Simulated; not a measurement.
## Step by step: formation energy of NiCl2 (R-3m) from the elements

Consider the formation energy of NiCl2 (R-3m) from the elements. Reaction: Ni (fcc) + Cl2 (gas) → NiCl2 (R-3m). A negative value means that the right-hand side lies lower. The value is per atom of the solid.

NiCl2 (R-3m), 3 atoms in the cell; spin state with PBE: net moment 2.0 μB a cell. Conventional cell: a = b = 3.454 Å, c = 17.165 Å, α = β = 90.00°, γ = 120.00°.

Ni (fcc, Fm-3m), 1 atom in the cell; spin state with PBE: net moment 0.6 μB a cell.

Setting: static, neutral cells (PAW) whose structures rest at the PBE+D3(BJ) level. The program runs with its default PAW set. Other levels take these structures. The lattices are those relaxed with PBE+D3(BJ), so at other levels the solids can be strained, which adds to the spread. A dispersion term (D3(BJ), or D4 for r2SCAN) was computed beside these levels and is taken off wherever the name lacks it. No Hubbard U is applied. No search over spin orders was made beyond those shown. Where moments are parallel, another order may lie lower.

Total energies of the cells in eV, at zero smearing width. They compare only within one column; the weights balance every element.

```tsv
cell	atoms	weight	r2SCAN	LDA
NiCl2 (R-3m)	3	+1	-8015.53348	-7863.10063
Ni (fcc)	1	−1	-5845.29012	-5773.36028
Cl2 (gas)	2	−1	-2167.03333	-2087.52179
```

r2SCAN: (-8015.53348) − (-5845.29012) − (-2167.03333) = -3.210 eV; dividing by 3 atoms gives -1.07 eV/atom.

LDA: (-7863.10063) − (-5773.36028) − (-2087.52179) = -2.219 eV; dividing by 3 atoms gives -0.74 eV/atom.

What follows from the r2SCAN value: A formula unit of NiCl2 has 3 atoms, so it forms with -1.0700 × 3 = -3.210 eV, or -309.7 kJ/mol at 96.485 kJ/mol per eV.
